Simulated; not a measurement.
A structure of wurtzite AlN, (10-10) cell, strained to SiC -2.0% (held in plane at the lattice of SiC strained by -2 %) off equilibrium:

```yaml
crystal:
  lattice:
    - [3.03010, 0.00000, 0.00000]
    - [0.00000, 4.97274, 0.00000]
    - [0.00000, 0.00000, 5.50586]
  atoms:
    - { symbol: Al, position: [0.00000, 0.00000, 0.00000] }
    - { symbol: N, position: [0.00000, 0.37600, 0.00000] }
    - { symbol: Al, position: [0.50000, 0.50000, 0.16667] }
    - { symbol: N, position: [0.50000, 0.87600, 0.16667] }
    - { symbol: Al, position: [0.50000, 0.00000, 0.50000] }
    - { symbol: N, position: [0.50000, 0.37600, 0.50000] }
    - { symbol: Al, position: [0.00000, 0.50000, 0.66667] }
    - { symbol: N, position: [0.00000, 0.87600, 0.66667] }
```

The numbers are results of PBE (plane waves to 420 eV, PAW), not measurements. Spin–orbit coupling is left out. Its k-point mesh 10×6×6, Fermi–Dirac width 0.01 eV.

What forces act on the atoms (eV/Å, in the order given), and what is the pressure?


| atom | Fx | Fy | Fz |
|---|---|---|---|
| Al1 | 0.000 | -0.377 | -0.368 |
| N2 | 0.000 | 0.377 | -0.448 |
| Al3 | 0.000 | -0.377 | 0.368 |
| N4 | 0.000 | 0.377 | 0.448 |
| Al5 | 0.000 | -0.377 | -0.368 |
| N6 | 0.000 | 0.377 | -0.448 |
| Al7 | 0.000 | -0.377 | 0.368 |
| N8 | 0.000 | 0.377 | 0.448 |

Pressure: 5.76 GPa.
